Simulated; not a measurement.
ZnS (F-43m), r2SCAN with spin-orbit coupling, rigid bands: Condition of this run: hydrostatic pressure 5 GPa (the target of the relaxation). band gap 2.95 eV, N_c = 2.50e18 cm⁻³ and N_v = 4.92e19 cm⁻³ at 300 K, conductivity masses of 0.214 mₑ (electrons) and 0.811 mₑ (holes). Take k_BT = 0.02585 eV.

### Question
Find the intrinsic carrier density and the intrinsic Fermi level.

### Answer
n_i = √(N_c N_v) exp(−E_g/2k_BT) = 1.11e19 × exp(−57.06) = 1.8e-6 cm⁻³. The level lies (k_BT/2) ln(N_v/N_c) = 39 meV from mid-gap (positive towards the conduction band). Each 0.1 eV added to the gap lowers n_i by a factor of 6.9.

### Question
A film of it is 3 nm thick. Estimate the confinement energies in an infinite well.

### Answer
ħ²π²/(2m t²) = 0.376 eV·nm²/(m/mₑ × t²) gives 195 meV for electrons and 51.5 meV for holes, so the gap would widen to about 3.20 eV. Finite barriers and nonparabolic bands lower this, and with several valleys or bands the heaviest mass along the normal sets the lowest level, not this average.

### Question
What thermal injection velocity √(2k_BT/πm) limits a ballistic channel?

### Answer
1.16e7 cm/s for electrons and 5.97e6 cm/s for holes, a ratio of √(m_h/m_e) = 1.95, for dilute carriers.

Rigid, parabolic bands with the computed gap; masses take one relaxation time for all states.
